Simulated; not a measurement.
Starting geometry of a relaxation of a model of amorphous Si$_{24}$O$_{47}$H$_{2}$, as a machine-learned potential (CHGNet) left it. It is a model cell: composition and starting density were chosen by hand, and all elements were melted together. Formal charges leave 4 electrons over.

```yaml
crystal:
  lattice:
    - [10.27644, 0.00000, 0.00000]
    - [0.00000, 10.27644, 0.00000]
    - [0.00000, 0.00000, 10.27644]
  atoms:
    - { symbol: Si, position: [0.21668, 0.62677, 0.14715] }
    - { symbol: Si, position: [0.00122, 0.33456, 0.98714] }
    - { symbol: Si, position: [0.91023, 0.14658, 0.78588] }
    - { symbol: Si, position: [0.23926, 0.44407, 0.84624] }
    - { symbol: Si, position: [0.78382, 0.39363, 0.73552] }
    - { symbol: Si, position: [0.16081, 0.51973, 0.58768] }
    - { symbol: Si, position: [0.27173, 0.38603, 0.34628] }
    - { symbol: Si, position: [0.75723, 0.80803, 0.95334] }
    - { symbol: Si, position: [0.47950, 0.24271, 0.44903] }
    - { symbol: Si, position: [0.93191, 0.59404, 0.01858] }
    - { symbol: Si, position: [0.83803, 0.41883, 0.20439] }
    - { symbol: Si, position: [0.17306, 0.92772, 0.20175] }
    - { symbol: Si, position: [0.86489, 0.98039, 0.14870] }
    - { symbol: Si, position: [0.44937, 0.00347, 0.10463] }
    - { symbol: Si, position: [0.43676, 0.95187, 0.80599] }
    - { symbol: Si, position: [0.50899, 0.38945, 0.72432] }
    - { symbol: Si, position: [0.17326, 0.01061, 0.71999] }
    - { symbol: Si, position: [0.69706, 0.92962, 0.69951] }
    - { symbol: Si, position: [0.66444, 0.19590, 0.20461] }
    - { symbol: Si, position: [0.25195, 0.73086, 0.75833] }
    - { symbol: Si, position: [0.23290, 0.10653, 0.43230] }
    - { symbol: Si, position: [0.64119, 0.80937, 0.21277] }
    - { symbol: Si, position: [0.73847, 0.73900, 0.46145] }
    - { symbol: Si, position: [0.88317, 0.55658, 0.45851] }
    - { symbol: O, position: [0.74365, 0.59450, 0.54017] }
    - { symbol: O, position: [0.69747, 0.34703, 0.17543] }
    - { symbol: O, position: [0.64331, 0.33324, 0.79339] }
    - { symbol: O, position: [0.93419, 0.46625, 0.92085] }
    - { symbol: O, position: [0.80312, 0.12201, 0.19258] }
    - { symbol: O, position: [0.31325, 0.04908, 0.78516] }
    - { symbol: O, position: [0.24222, 0.60677, 0.86430] }
    - { symbol: O, position: [0.63022, 0.19690, 0.37874] }
    - { symbol: O, position: [0.02295, 0.96262, 0.15230] }
    - { symbol: O, position: [0.88590, 0.71772, 0.93616] }
    - { symbol: O, position: [0.65781, 0.74984, 0.06500] }
    - { symbol: O, position: [0.85379, 0.43367, 0.36172] }
    - { symbol: O, position: [0.15777, 0.42192, 0.71214] }
    - { symbol: O, position: [0.48944, 0.97104, 0.95507] }
    - { symbol: O, position: [0.62662, 0.72548, 0.34756] }
    - { symbol: O, position: [0.39396, 0.79982, 0.77978] }
    - { symbol: O, position: [0.42851, 0.34639, 0.33969] }
    - { symbol: O, position: [0.87910, 0.27034, 0.68991] }
    - { symbol: O, position: [0.28981, 0.00269, 0.11706] }
    - { symbol: O, position: [0.81166, 0.95075, 0.00140] }
    - { symbol: O, position: [0.72571, 0.86461, 0.55620] }
    - { symbol: O, position: [0.52558, 0.53902, 0.67636] }
    - { symbol: O, position: [0.52982, 0.14043, 0.14494] }
    - { symbol: O, position: [0.01059, 0.52450, 0.54038] }
    - { symbol: O, position: [0.14875, 0.85474, 0.75185] }
    - { symbol: O, position: [0.39401, 0.11027, 0.44219] }
    - { symbol: O, position: [0.25965, 0.45986, 0.48349] }
    - { symbol: O, position: [0.05449, 0.08663, 0.78590] }
    - { symbol: O, position: [0.19085, 0.24660, 0.36301] }
    - { symbol: O, position: [0.15824, 0.35539, 0.95581] }
    - { symbol: O, position: [0.17312, 0.07067, 0.57329] }
    - { symbol: O, position: [0.50959, 0.89863, 0.20752] }
    - { symbol: O, position: [0.77943, 0.88545, 0.24341] }
    - { symbol: O, position: [0.80535, 0.03625, 0.74212] }
    - { symbol: O, position: [0.18365, 0.98660, 0.34641] }
    - { symbol: O, position: [0.96619, 0.34356, 0.14376] }
    - { symbol: O, position: [0.55122, 0.99315, 0.70272] }
    - { symbol: O, position: [0.88499, 0.70567, 0.39760] }
    - { symbol: O, position: [0.22335, 0.66158, 0.61853] }
    - { symbol: O, position: [0.82952, 0.56133, 0.13662] }
    - { symbol: O, position: [0.07210, 0.61495, 0.08080] }
    - { symbol: O, position: [0.38634, 0.38395, 0.82647] }
    - { symbol: O, position: [0.22821, 0.49077, 0.23667] }
    - { symbol: O, position: [0.20324, 0.77244, 0.21877] }
    - { symbol: O, position: [0.48966, 0.29373, 0.59542] }
    - { symbol: O, position: [0.91606, 0.21064, 0.93448] }
    - { symbol: O, position: [0.69288, 0.81511, 0.81001] }
    - { symbol: H, position: [0.70477, 0.23465, 0.42626] }
    - { symbol: H, position: [0.60551, 0.55957, 0.62544] }
```

The numbers are results of PBE, scalar-relativistic without spin-orbit coupling (plane waves to 420 eV, PAW), not measurements. Sampling: the zone centre alone; Fermi-Dirac width 0.02 eV; no spin polarisation. The cell may change its shape at fixed volume.

Neighbours within Si-Si 2.60 Å, Si-O 1.98 Å, Si-H 1.70 Å, O-O 1.58 Å, O-H 1.16 Å, H-H 0.90 Å count as bonded. Two cations that share two anions don't count as bonded, nor two that share one unless they lie closer than Si-Si 2.38 Å.

Task: What does the relaxation do?

Result: The energy falls by 20 meV/atom in 18 steps, and the largest force component goes from 2.42 to 0.017 eV/Å. The run converged. Stress components of up to 0.6 GPa stay. Mean coordination at one set of cut-offs (metal atoms count anions alone where O, N, F or Cl are present): Si 3.88 to 3.88, O 2.02 to 2.02, H 1.00 to 1.00. A later run seeded with moments lost them.

Task: Which 6 atoms move most, and how (Å, apart from the cell's own change and a common shift)?

Result: 
| atom | dx | dy | dz |
|---|---|---|---|
| O58 | 0.36 | -0.29 | -0.04 |
| O65 | 0.28 | -0.10 | -0.26 |
| O61 | 0.28 | 0.06 | 0.16 |
| H72 | -0.05 | -0.32 | 0.04 |
| O68 | -0.31 | -0.01 | -0.02 |
| O53 | -0.19 | -0.02 | 0.22 |
